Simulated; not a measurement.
```yaml
crystal:
  lattice:
    - [5.68024, 0.00000, 0.00000]
    - [0.00000, 5.29381, 0.00000]
    - [0.00000, 0.00000, 16.11206]
  atoms:
    - { symbol: Al, position: [0.99732, 0.98440, 0.00109] }
    - { symbol: N, position: [0.98094, 0.34725, 0.00456] }
    - { symbol: Al, position: [0.66934, 0.48440, 0.00109] }
    - { symbol: N, position: [0.68572, 0.84725, 0.00456] }
    - { symbol: Al, position: [0.49732, 0.98440, 0.09200] }
    - { symbol: N, position: [0.48094, 0.34725, 0.08854] }
    - { symbol: Al, position: [0.16934, 0.48440, 0.09200] }
    - { symbol: N, position: [0.18572, 0.84725, 0.08854] }
    - { symbol: Zn, position: [0.00859, 0.98685, 0.18567] }
    - { symbol: O, position: [0.01129, 0.38533, 0.18727] }
    - { symbol: Zn, position: [0.65808, 0.48685, 0.18567] }
    - { symbol: O, position: [0.65538, 0.88533, 0.18727] }
    - { symbol: Zn, position: [0.49694, 0.00477, 0.29210] }
    - { symbol: O, position: [0.50445, 0.38483, 0.29270] }
    - { symbol: Zn, position: [0.16973, 0.50477, 0.29210] }
    - { symbol: O, position: [0.16222, 0.88483, 0.29270] }
    - { symbol: Zn, position: [0.99808, 0.00690, 0.39405] }
    - { symbol: O, position: [0.00195, 0.38603, 0.39349] }
    - { symbol: Zn, position: [0.66859, 0.50690, 0.39405] }
    - { symbol: O, position: [0.66471, 0.88603, 0.39349] }
    - { symbol: Zn, position: [0.49887, 0.00728, 0.49553] }
    - { symbol: O, position: [0.50115, 0.38634, 0.49582] }
    - { symbol: Zn, position: [0.16779, 0.50728, 0.49553] }
    - { symbol: O, position: [0.16552, 0.88634, 0.49582] }
    - { symbol: Zn, position: [0.99887, 0.00728, 0.59757] }
    - { symbol: O, position: [0.00115, 0.38634, 0.59727] }
    - { symbol: Zn, position: [0.66779, 0.50728, 0.59757] }
    - { symbol: O, position: [0.66552, 0.88634, 0.59727] }
    - { symbol: Zn, position: [0.49808, 0.00690, 0.69905] }
    - { symbol: O, position: [0.50195, 0.38603, 0.69960] }
    - { symbol: Zn, position: [0.16859, 0.50690, 0.69905] }
    - { symbol: O, position: [0.16471, 0.88603, 0.69960] }
    - { symbol: Zn, position: [0.99694, 0.00477, 0.80099] }
    - { symbol: O, position: [0.00445, 0.38483, 0.80039] }
    - { symbol: Zn, position: [0.66973, 0.50477, 0.80099] }
    - { symbol: O, position: [0.66222, 0.88483, 0.80039] }
    - { symbol: Zn, position: [0.50859, 0.98685, 0.90742] }
    - { symbol: O, position: [0.51129, 0.38533, 0.90583] }
    - { symbol: Zn, position: [0.15808, 0.48685, 0.90742] }
    - { symbol: O, position: [0.15538, 0.88533, 0.90583] }
```

Calculation: PBE (plane waves to 420 eV, PAW). Spin–orbit coupling is left out; PBE gaps are too small against experiment. Its k-point mesh 4×5×2, Fermi–Dirac width 0.01 eV.

Question: This cell holds two materials in layers. Name them, and give its gap.

Answer: A (11-20) superlattice of 2 layers of AlN and 8 of ZnO (both in the wurtzite type), in-plane lattice that of ZnO; the cell holds Al4N4Zn16O16.
- strain of bulk AlN held on this lattice, in plane and along the normal = +4.77 and +5.49 %, then -2.22 %
- PBE gap of the superlattice over the mesh and listed points off it = 1.17 eV
